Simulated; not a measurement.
**Si on the 1x1 (111) surface of fcc Cu, one in a 2x2 cell, started at the site 'hollow Cu-Cu-Cu over Cu at depth 4.1 Å'**

Level of theory: PBE (plane waves to 420 eV, PAW).

Slab: 17 atoms, 6.2 Å thick at the start under the adsorbate (thin: gaps and levels are the slab's own); k 6x6x1, smearing 0.1 eV, dipole-corrected; 8 atoms held, the rest relaxed; held to the start's symmetry, so lower structures may exist; spin-polarised, no spin-orbit, no U, no dispersion correction. The starting moment vanished. At the end it is bonded to 3 Cu. In PBE it is, or lies within 0.03 eV of, the lowest of the starts that converged.

```json
{
  "adsorption_energy_against_bulk_silicon_per_atom": "0.70 eV",
  "work_function_of_the_top_face": "4.85 eV",
  "change_of_the_work_function": "0.076 eV",
  "change_of_the_step_from_the_bottom_to_the_top_vacuum_level_against_the_clean_slab": "0.029 eV",
  "energy_released_by_relaxation": "0.28 eV",
  "height of the binding atom over the mean of the host atoms within 0.3 Å of the top one": "3.168 bohr",
  "magnetic_moment_of_the_cell": "0.00 μB",
  "nearest_host_atoms_of_the_binding_atom": "Cu at 2.30 Å, Cu at 2.30 Å, Cu at 2.30 Å",
  "largest_move_of_a_host_atom": "0.18 Å"
}
```

A negative adsorption energy means that the adsorbate is more stable on the surface than in its reference.
